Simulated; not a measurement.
## Cubic perovskite RbZnF3: bulk modulus B0 by level of theory

No measured value is used here.

Q: Put these levels in order of the bulk modulus B0 that they give for cubic perovskite RbZnF3, smallest first: LDA, PBE, PBEsol, r²SCAN.

A: PBE (67.9 GPa), PBEsol (78.8 GPa), r²SCAN (83.3 GPa), LDA (94.9 GPa)

Unless a cell is named, each level is at its own relaxed cell (LDA 13.07, PBE 14.69, PBEsol 13.84, r²SCAN 13.85 Å³/atom).

LDA, r²SCAN, PBEsol, PBE: the relaxation could not lower the start's symmetry, so the cell can be a saddle point above a distorted one. Each level is taken at its own relaxed cell. Cutoffs differ between the levels. The program's density-functional and Hartree–Fock values are scalar-relativistic unless marked +SOC, with PAW data made under PBE.
